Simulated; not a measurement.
The starting structures come from a database of crystals and need not be the phases stable at ambient conditions.

 Where the default PAW files enter, the runs use the earlier of the program's two default sets.

Given:

```
CELL_PARAMETERS angstrom
      5.35089     0.00000     0.00000
      2.67544     4.63401     0.00000
      2.67545     1.54467     4.74148
ATOMIC_POSITIONS crystal
  Zn 0.28407 0.28407 0.14779
  Zn 0.78407 0.78407 0.64779
  Sn 0.00184 0.00184 0.99448
  Sn 0.50184 0.50184 0.49448
  O  0.60710 0.21281 0.28732
  O  0.21281 0.89277 0.28732
  O  0.89277 0.60710 0.28732
  O  0.39277 0.71281 0.78732
  O  0.10710 0.39277 0.78732
  O  0.71281 0.10710 0.78732
```

Space group of this cell: R3c. The cell is taken as given; by PBEsol its mean pressure is -7.1 GPa.

Computed with PBEsol (plane waves, PAW).

The current runs along the normal of the first two printed vectors; no spin-orbit coupling. Scaled by the factor s: both lengths across the current (ions clamped). The meshes follow the cell: 8×8×8 and 12×12 across at s = 0.98, 8×8×8 and 12×12 across at s = 1.00, 8×8×8 and 6×6 across at s = 1.02.

```tsv
s	mean pressure (GPa)	slowest mid-gap decay constant κ (1/Å)
0.98	0.2	0.142
1.00	-7.1	0.119
1.02	-13.0	?
```

Task: Take the slope of the slowest mid-gap decay constant κ against ln s from the two given rows, extrapolate to s = 1.02, and say what the run there gives.

Result: Slope = (0.142 − 0.119) / ln 0.98 = -1.14 1/Å. The line gives 0.119 + (-1.14) × ln 1.02 = 0.096 1/Å. The run gives 0.094 1/Å, 0.002 1/Å under the line, 11 % of the predicted step.
